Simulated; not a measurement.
Cs3Sb (Fm-3m, No. 225, 4 atoms in the cell; start mp-10378) was calculated with dielectric-dependent PBEsol hybrid (plane waves, PAW).

Run with plane-wave cutoff 460 eV, 6×6×6 k mesh, Fermi–Dirac smearing 0.01 eV, scalar-relativistic PAW data made under PBE.

Cell (relaxed with PBEsol):

```cif
data_Cs3Sb
_chemical_formula_sum 'Cs3 Sb1'
_space_group_name_H-M_alt 'P 1'
_space_group_IT_number 1
_cell_length_a 6.38535
_cell_length_b 6.38535
_cell_length_c 6.38535
_cell_angle_alpha 60.000
_cell_angle_beta 60.000
_cell_angle_gamma 60.000
loop_
_space_group_symop_operation_xyz
  'x, y, z'
loop_
_atom_site_label
_atom_site_type_symbol
_atom_site_fract_x
_atom_site_fract_y
_atom_site_fract_z
_atom_site_occupancy
Cs1 Cs 0.75000 0.75000 0.75000 1
Cs2 Cs 0.25000 0.25000 0.25000 1
Cs3 Cs 0.50000 0.50000 0.50000 1
Sb1 Sb 0.00000 0.00000 0.00000 1
```

Q: Give the computed band gap, smallest direct gap on the k points sampled and Γ–Γ gap.

A: 
* **band gap**: 1.42 eV (on the SCF k mesh)
* **smallest direct gap on the k points sampled**: 1.70 eV
* **Γ–Γ gap**: 1.90 eV

Spin–orbit coupling is not included; with these elements it can move the gap by several tenths of an eV or more.

The computed numbers hold no vibrational or temperature effects.

A start named mp-… is a Materials Project structure, which need not be a measured phase.
